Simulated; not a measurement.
# InAgTe2: uniaxial strain ε_xx = −0.75 %

The parent structure is InAgTe₂ in the chalcopyrite structure (space group I-42d, No. 122; a = 6.354 Å, c = 12.637 Å). Axes: x, y, z lie along a, b, c of the conventional cell.

The change: uniaxial strain ε_xx = −0.75 %, all other strain components held at zero; the atoms relax in the strained cell.

Method: LDA (plane waves to 420 eV, PAW, no spin-orbit coupling). k-mesh 7×7×7 (Γ-centred); smearing 0.05 eV (Fermi–Dirac).

| quantity | base | changed | shift |
|---|---|---|---|
| volume per atom | 31.88 Å³ | 31.64 Å³ | -0.24 Å³ |
| shortest interatomic distance | 2.709 Å | 2.702 Å | -0.007 Å |
| energy relative to the base (free energy F) | 0 meV/atom | +0.3 meV/atom | +0.3 meV/atom |
| pressure (mean of the normal stresses, compression positive) | 0.0 GPa | 0.4 GPa | +0.4 GPa |
| band gap (uncertain: the Fermi level lies in a band; the changed cell) | zero | 0.06 eV | – |
| stress (xx, yy, zz, yz, xz, xy; compression positive) (rough) | – | (0.5, 0.3, 0.3, 0.0, 0.0, 0.0) GPa | – |

Without a gap, meshes like the base's 7×7×7 leave anisotropic stresses uncertain by several tenths of a GPa, and small strain energies with them. With Te present, leaving out spin-orbit coupling can change the band edges. Whether these cells are dynamically stable was not tested. All final runs are without spin polarisation. Gaps under 0.05 eV, about the width of the smearing, are given as zero. A zero or small gap of InAgTe2 can be the functional's error rather than a property of the material.

The program is an electronic-structure code.
